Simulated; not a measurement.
The starting structures come from a database of crystals and need not be the phases stable at ambient conditions.

 Where the default PAW files enter, the runs use the earlier of the program's two default sets.

Here is the system:

```
CELL_PARAMETERS angstrom
      5.48119     0.00000     0.00000
      2.74059     7.59122     0.00000
      0.00000     0.00000     5.32649
ATOMIC_POSITIONS crystal
  Si 0.32165 0.00000 0.30076
  Si 0.67835 0.00000 0.80076
  Bi 0.05478 0.33054 0.74448
  Bi 0.94522 0.66946 0.24448
  Bi 0.38532 0.66946 0.74448
  Bi 0.61468 0.33054 0.24448
  O  0.23945 0.49970 0.51500
  O  0.76055 0.50030 0.01500
  O  0.73915 0.50030 0.51500
  O  0.26085 0.49970 0.01500
  O  0.08262 0.18260 0.32252
  O  0.91738 0.81740 0.82252
  O  0.26522 0.81740 0.32252
  O  0.73478 0.18260 0.82252
  O  0.52505 0.00000 0.53322
  O  0.47495 0.00000 0.03322
```

Space group of this cell: Cmc2_1. The cell is taken as given.

Transport runs along the normal of the first two printed cell vectors.

The gap is the functional's own. No spin-orbit coupling. Mid-gap values are interpolated on the energy grid.

Predict the band gap and the smallest decay constant κ at mid-gap from the program with r2SCAN.

Gap 3.29 eV on a 6×6×6 mesh; κ = 0.291 1/Å, at the zone centre.
